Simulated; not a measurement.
# Phonon-limited transport in RuSi (Pm-3m)

Input:

```
CELL_PARAMETERS angstrom
      2.90974     0.00000     0.00000
      0.00000     2.90974     0.00000
      0.00000     0.00000     2.90974
ATOMIC_POSITIONS crystal
  Si 0.50000 0.50000 0.50000
  Ru 0.00000 0.00000 0.00000
```

Computed with PBEsol, DFPT electron-phonon coupling, linearised Boltzmann equation (plane waves, PAW, scalar-relativistic). Cell: relaxed with this functional, without spin-orbit coupling.

| Property | Result |
|---|---|
| resistivity at 800 K | 12.6 μΩ·cm |
| Drude plasma energy | 5.7 eV |
| Hall coefficient at 800 K | 38 ×10⁻¹¹ m³/C |

A metal at this level (no band gap). Only scattering by harmonic phonons is included (no impurities, grain boundaries, electron-electron scattering or thermal expansion). Spin-orbit coupling is left out. Halving the electron mesh (28x28x28) moves the resistivity by up to 14 % at 800 K. Smearing 0.20 eV; phonons on a 5x5x5 q mesh, which this run doesn't test.

Computed structure, not matched to a measured one here, so possibly hypothetical: RuSi (Pm-3m).
